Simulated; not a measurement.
CdTe in the zinc blende type, held in plane at the (001) lattices named and relaxed along the normal at PBE; compressive side. Left out are strains over 5 %, unequal in-plane strains and gaps under 0.1 eV.

Calculation: PBE (plane waves to 420 eV, PAW). No spin–orbit coupling; with elements this heavy it can move edges by tenths of an eV.

```
in-plane lattice of  in-plane strain (%)  PBE gap (eV)
-------------------  -------------------  ------------
CdSe +2 %                         -4.490          0.53
MgTe -2 %                         -3.590          0.55
CdTe -3 %                         -2.990          0.56
InSb -3 %                         -2.640          0.56
MgTe -1 %                         -2.610          0.56
CdTe -2 %                         -1.990          0.57
InSb -2 %                         -1.640          0.57
MgTe                              -1.630          0.57
CdTe -1 %                        -0.9900          0.58
InSb -1 %                        -0.6400          0.58
```

### Question
Does y = a + b x describe these rows, with x the second column and y the third?

### Answer
The values span 0.05 only, too little against rounding and scatter for a fit to tell much.
